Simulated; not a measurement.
Worked sum: surface energy of the W(110) slab, the mean of its two faces

We look at the surface energy of the W(110) slab, the mean of its two faces. Reaction: 6 W (bcc) → cell A.

A: a slab of W (bcc, Im-3m) cut along (110), 6 atoms, oblique cell of 2.76 × 4.50 Å (7.2 Å²), symmetry Cmme, 11.1 Å thick under 16 Å of vacuum, in-plane vectors held at the crystal's; planes from bottom to top: W × 6; all atoms within 0.5 Å of the crystal's sites, so no reconstruction; spin state with PBE: run without spin.

Setting: static, neutral cells (PAW) whose structures rest at the PBE level. The program runs with its PAW set soft_1. Other levels take these structures. The lattices are those relaxed with PBE, so at other levels the solids can be strained. The runs are scalar-relativistic, without spin-orbit coupling.

Total energies of the cells in eV, at zero smearing width. They compare only within one column; the weights balance every element.

```
cell            atoms  weight     r2SCAN+D4
--------------  -----  ------  ------------
A: W(110) slab      6      +1  -62387.41572
W (bcc)             1      −6  -10398.47105
```

r2SCAN+D4: (-62387.41572) − 6 × (-10398.47105) = 3.4106 eV; dividing by 2 × 7.168 Å² and converting at 16.022 J/m² per eV/Å² gives 3.81 J/m².
